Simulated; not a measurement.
What strain tensor (xx, yy, zz, yz, xz, xy) = (−1.27, −1.07, −1.64, −0.23, +0.72, +0.85) % does to TiC

Base system: TiC in the rock salt structure (space group Fm-3m, No. 225; a = 4.3331 Å; relaxed with 0.1 eV smearing). Axes: x, y, z lie along the cube axes.

One thing is altered: strain tensor (xx, yy, zz, yz, xz, xy) = (−1.27, −1.07, −1.64, −0.23, +0.72, +0.85) %; the atoms relax in the strained cell.

All numbers come from PBE, no spin-orbit coupling. Settings: 23×23×23 k-points, 0.1 eV Fermi–Dirac smearing.

```json
[
 {"quantity": "space group", "base": "Fm-3m (No. 225)", "changed": "P-1 (No. 2)", "shift": "–"},
 {"quantity": "shortest interatomic distance", "base": "216.7 pm", "changed": "213.1 pm", "shift": "-3.55 pm"},
 {"quantity": "energy relative to the base (free energy F)", "base": "0 meV/atom", "changed": "+16 meV/atom", "shift": "+16 meV/atom"},
 {"quantity": "pressure (mean of the normal stresses, compression positive)", "base": "0.0 GPa", "changed": "10.9 GPa", "shift": "+10.9 GPa"},
 {"quantity": "band gap", "base": "zero", "changed": "zero", "shift": "–"},
 {"quantity": "stress (xx, yy, zz, yz, xz, xy; compression positive)", "base": "–", "changed": "(10.7, 9.7, 12.4, 0.7, -2.5, -3.0) GPa", "shift": "–"}
]
```

Final structure:

```
CELL_PARAMETERS angstrom
      0.03391     2.13848     2.12613
      2.15451     0.01354     2.14650
      2.15744     2.16177     0.01062
ATOMIC_POSITIONS crystal
  Ti 0.00000 0.00000 0.00000
  C  0.50000 0.50000 0.50000
```

Cost of the whole job for the changed cell (relaxation, final SCF and bands): around 110 core-seconds (rough).

No phonon test of stability was made. The base started in Pnma and relaxed to Fm-3m at this level. All final runs are without spin polarisation.
